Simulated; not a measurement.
(Si)5/(GaP)5 zinc blende (110) superlattice on Si, space group Pmm2.

```
CELL_PARAMETERS angstrom
      3.86904     0.00000     0.00000
      0.00000     5.46735     0.00000
      0.00000     0.00000    19.43912
ATOMIC_POSITIONS crystal
  Si 0.00000 0.98795 0.00016
  Si 0.50000 0.23596 0.99998
  Si 0.50000 0.47935 0.09985
  Si 0.00000 0.72897 0.09869
  Si 0.00000 0.98054 0.19876
  Si 0.50000 0.23028 0.19876
  Si 0.50000 0.47935 0.29768
  Si 0.00000 0.72897 0.29884
  Si 0.00000 0.98795 0.39737
  Si 0.50000 0.23596 0.39755
  Ga 0.50000 0.50708 0.49570
  P  0.00000 0.76496 0.49743
  Ga 0.00000 0.02179 0.59789
  P  0.50000 0.27275 0.59866
  Ga 0.50000 0.52005 0.69876
  P  0.00000 0.77150 0.69876
  Ga 0.00000 0.02179 0.79964
  P  0.50000 0.27275 0.79887
  Ga 0.50000 0.50708 0.90183
  P  0.00000 0.76496 0.90010
```

Calculation: PBE (plane waves to 420 eV, PAW). No spin–orbit coupling; PBE gaps are too small against experiment. Its k-point mesh 6×5×2, Fermi–Dirac width 0.01 eV.

Question: List the levels next to the gap at Γ of this cell's own (folded) zone, from the top of the valence band (the table ends after a fixed count of bands, which can cut a degenerate set).

Answer: 
| band | E − E_v (eV) |
|---|---|
| v4 | -0.190 |
| v3 | -0.021 |
| v2 | -0.002 |
| v1 | 0.000 |
| c1 | 0.908 |
| c2 | 1.027 |
| c3 | 1.331 |
| c4 | 1.667 |
